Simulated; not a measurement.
Worked example: self-consistent single point of NbCrF6 (I4mm, 8 atoms in the cell) in the unnamed code

Level of theory: PBEsol, default PAW files made with PBE (plane waves; the unnamed code).

This input was run:

Unnamed-code input:
```yaml
crystal:
  lattice:
    - [-2.86910700, 2.86910700, 4.33033500]
    - [2.86910700, -2.86910700, 4.33033500]
    - [2.86910700, 2.86910700, -4.33033500]
  atoms:
    - { symbol: Nb, position: [0.00577300, 0.00577300, 0.00000000] }
    - { symbol: Cr, position: [0.50000000, 0.50000000, 0.00000000], spin: 3.0 }
    - { symbol: F, position: [0.77677000, 0.77677000, 0.00000000] }
    - { symbol: F, position: [0.22323000, 0.22323000, 0.00000000] }
    - { symbol: F, position: [0.25152000, 0.25152000, 0.50304000] }
    - { symbol: F, position: [0.74848000, 0.74848000, 0.49696000] }
    - { symbol: F, position: [0.25152000, 0.74848000, 0.00000000] }
    - { symbol: F, position: [0.74848000, 0.25152000, 0.00000000] }
basis:
  ecutwfc: 420.0
kpoints:
  mp_grid: { grid: [4, 4, 4] }
hamiltonian:
  xc: pbesol
  pseudopotentials: { kind: paw }
magnetization:
  spin_polarized: true
scf:
  occupations: { method: gaussian, width: 0.1 }
output:
  forces: true
  eigenvalues: true
  stress: true
```

Output, abridged:

```
WARN dft: RAYON_NUM_THREADS=1 ignored (pool sized by the plan → 1); use --threads N
Pseudopotentials: kind: paw
Pseudopotential: Nb, paw, valence charge 13
Pseudopotential: Cr, paw, valence charge 14
Pseudopotential: F, paw, valence charge 7
Crystal: 8 atoms, lattice volume = 142.585 Å³
Basis set: ecut = 420 eV, 2791 PW (Γ), exchange–correlation on 80×80×80 points (8 copies of the dense FFT grid, shifted against one another)
Bands: 44, of which v1, the nominal top of the filled ones, is band 35 counted from 1 (34 counted from 0)
Symmetry: 8 space group operations
Space group: I4mm (ITA 107), of the structure as read, at distance tolerance 5.2e-5 Å
Magnetic group: BNS 107.227 (UNI 887), of the structure as read, at distance tolerance 5.2e-5 Å
k-points: 13 of 64 (time reversal used)
PAW frozen core: Nb, regenerated for the run's functional, and the local potential with it
PAW frozen core: Cr, regenerated for the run's functional, and the local potential with it
PAW frozen core: F, regenerated for the run's functional, and the local potential with it
Initial density: superposition of atomic densities (chi_scale 0.1, normalization cell, long waves kept (reshape's long-wave potential 0.03 eV rms))
Starting moments: Σ|m| = 3 μB on 1 of 8 sites
Initial wavefunctions: pseudopotential atomic-orbital guess
Eigensolver: davidson
Functional: x = pbesol(κ = 0.804, μ = 0.12345679012345678), c = pbesol(β = 0.046)
SCF iter   1: F=—  HF=-12658.409637 eV  |F-HF|=—  |Δ(HF+E_count)|=         —  Δρ=1.32e-1 (↑1.32e-1 ↓4.22e-2)  dr2=3.01e1  dr2_m=6.11e0  M=5.000 μB ∫|m|=5.001 μB  β_m=0.30  ethr=3.10e-3  ⟨swp⟩=5.9  Hψ=4277  notcnv=0  defer=10
Mixer restart at iter 1: flushing history
all-band conjugate gradients solve this SCF's bands
preconditioner: auto → Resta (q_TF=auto, 2.417 Å⁻¹)
spin=Collinear: Resta preconditioning applied to the charge; magnetization (m = ρ↑ − ρ↓) channel mixes plain (no charge-response kernel on spin).
SCF iter   2: F=—  HF=-12651.897780 eV  |F-HF|=—  |Δ(HF+E_count)|=    6.51e0  Δρ=4.96e-2 (↑4.96e-2 ↓2.14e-2)  dr2=4.04e0  dr2_m=1.22e0  M=4.411 μB ∫|m|=4.621 μB  β_m=0.38  ethr=3.10e-3  ⟨swp⟩=3.0  Hψ=2635  notcnv=0  defer=72
preconditioner: auto → none
   [... lines left out ...]
SCF iter  19: F=—  HF=-12651.498316 eV  |F-HF|=—  |Δ(HF+E_count)|=   2.14e-6  Δρ=2.66e-5 (↑2.35e-5 ↓2.66e-5)  dr2=2.96e-6  dr2_m=3.84e-7  M=3.094 μB ∫|m|=4.839 μB  β_m=0.49  ethr=1.16e-8  ⟨swp⟩=2.2  Hψ=1379  notcnv=0  defer=25
SCF iter  20: F=—  HF=-12651.498316 eV  |F-HF|=—  |Δ(HF+E_count)|=   3.47e-7  Δρ=1.38e-5 (↑1.38e-5 ↓8.12e-6)  dr2=3.10e-7  dr2_m=1.17e-7  M=3.094 μB ∫|m|=4.839 μB  β_m=0.50  ethr=4.29e-9  ⟨swp⟩=2.0  Hψ=1478  notcnv=0  defer=25
SCF iter  21: F=—  HF=-12651.498316 eV  |F-HF|=—  |Δ(HF+E_count)|=   1.14e-8  Δρ=3.98e-6 (↑3.98e-6 ↓2.44e-6)  dr2=7.65e-8  dr2_m=6.85e-9  M=3.094 μB ∫|m|=4.839 μB  β_m=0.50  ethr=4.49e-10  ⟨swp⟩=2.0  Hψ=1993  notcnv=0  defer=25
SCF iter  22: F=-12651.498316 eV  HF=-12651.498316 eV  |F-HF|=1.63e-8  |Δ(HF+E_count)|=   4.86e-9  Δρ=2.16e-6 (↑2.16e-6 ↓1.73e-6)  dr2=1.71e-8  dr2_m=1.76e-9  M=3.094 μB ∫|m|=4.839 μB  ethr=1.11e-10  ⟨swp⟩=6.8  Hψ=3942  notcnv=0
SCF 1 converged in 22 iterations: F = -12651.498316 eV  dr2 = 1.71e-8
SCF converged after 22 iterations
Magnetization: 3.0940 μB (36.0470 up, 32.9530 down)
Absolute magnetization: 4.8464 μB (∫|ρ↑−ρ↓|, with the PAW one-centre terms)
Spin contamination: 0.8798 ħ² per cell (⟨S²⟩ above its minimum at these occupations)
Per-site moments (μB) at R_I (Å): [(-0.3624060814651885, 0.776870867928375), (3.0823504974155935, 0.8317774262962895), (0.029322338025860598, 0.8181192574541251), (0.028899339680022586, 0.776870867928375), (-0.017644096210485936, [...]
Free energy (F): -12651.498316 eV
Harris-Foulkes:  -12651.498316 eV  (|F-HF|=1.63e-8)
Internal energy: -12651.490266 eV  (E = F + TS)
E sigma→0 (E₀):  -12651.494291 eV
Entropy (-TS):   -0.008049 eV (-1.006 meV/atom)
Fermi energy:    4.560269 eV
--- Per-component energies (eV) ---
  E_band       = -950.865656
  E_kinetic    = 1960.346009
  E_local      = -8477.954703  (includes V_loc(G=0)·N_el)
  E_nonlocal   = 649.353396
  E_hartree    = 3324.981304
  E_xc         = -775.725686
  E_vxc        = -986.109303  (∫ρ·V_xc dr)
  E_paw        = -5350.309030  (= ΣΔE_a)
  E_vpaw       = -746.474318  (= ΣTr[D̂ρ^β])
  E_aug_tail   = 0.012444  (compensation charges beyond the density's cutoff)
  E_ewald      = -3982.797364
  E_core_change = 0.603364  (= ΣΔE_core)
  E_smearing   = -0.008049  (= −TS)
  E_closure    = -0.000000  (closes the sum)
  Σ components = -12651.498316   (vs F -12651.498316, Δ=0.00e0)
--- Forces (eV/Å), atoms counted from 1 ---
  atom   1  Nb    -0.00000000     0.00000000    -1.64085673
  atom   2  Cr     0.00000000     0.00000000     0.22394424
  atom   3  F      0.00000000    -0.00000000     1.09655513
  atom   4  F      0.00000000     0.00000000     0.14895964
  atom   5  F     -0.00840756    -0.00840756     0.04284585
  atom   6  F      0.00840756     0.00840756     0.04284585
  atom   7  F      0.00840756    -0.00840756     0.04284585
  atom   8  F     -0.00840756     0.00840756     0.04284585
  max |Σ_I F_I| component: 1.43e-5 eV/Å
--- Stress (GPa, compression-positive) ---
       -5.206496       0.000000      -0.000000
        0.000000      -5.206496      -0.000000
       -0.000000      -0.000000      -2.693765
  P = ⅓ Tr σ = -4.3689 GPa (-43.689 kbar)
  The stress holds the Pulay correction. Without it, at fixed plane waves, as pw.x and ABINIT print it: P = -4.9225 GPa
--- Band table (eV; the first three rows and the last of 26) ---
  k-point 0 ↑: bands = ["-68.4207", "-52.8022", "-40.0835", "-40.0835", "-39.6215", "-29.7613", "-28.7362", "-28.7362", "-20.8373", "-20.6173", "-20.4350", "-20.0354", "-20.0354", "-19.7346", "-4.3651", "-4.2111", "-4.0583", "-3.1529", "-3.1529", [...]
  k-point 1 ↑: bands = ["-68.4207", "-52.8022", "-40.0835", "-40.0835", "-39.6215", "-29.7614", "-28.7371", "-28.7364", "-20.8205", "-20.5469", "-20.4442", "-20.1153", "-20.0379", "-19.7364", "-4.3367", "-4.1544", "-3.6569", "-3.1813", "-3.1714", [...]
  k-point 2 ↑: bands = ["-68.4207", "-52.8022", "-40.0835", "-40.0835", "-39.6215", "-29.7615", "-28.7368", "-28.7366", "-20.8149", "-20.5778", "-20.4810", "-20.0428", "-20.0405", "-19.7386", "-4.6339", "-4.2262", "-3.7817", "-3.1899", "-2.7305", [...]
  k-point 12 ↓: bands = ["-64.6741", "-53.2585", "-36.6375", "-36.6375", "-35.4363", "-29.8968", "-29.4063", "-29.4063", "-20.7558", "-20.6646", "-20.4601", "-20.0755", "-20.0755", "-19.6961", "-4.5999", "-4.1238", "-3.6218", "-3.0844", "-2.7342", [...]
```

The run converged in 22 iterations.

The starting cell comes from a database of computed structures (which also holds hypothetical and non-ambient phases and stackings), without a prior relaxation at this level. Its lattice was rescaled by up to half a per cent. One atom was moved a little off its site on purpose. The magnetic order is the one reached from the typed start; others were not searched systematically. With a pressure of about -4 GPa the cell is away from its equilibrium volume at this level. Forces in this geometry exceed 1 eV/Å. The unnamed code's pressure includes its estimate of the finite-basis (Pulay) stress. Without the estimate this run gives -4.92 GPa.

Cost on one core of a shared machine: roughly 40 s.
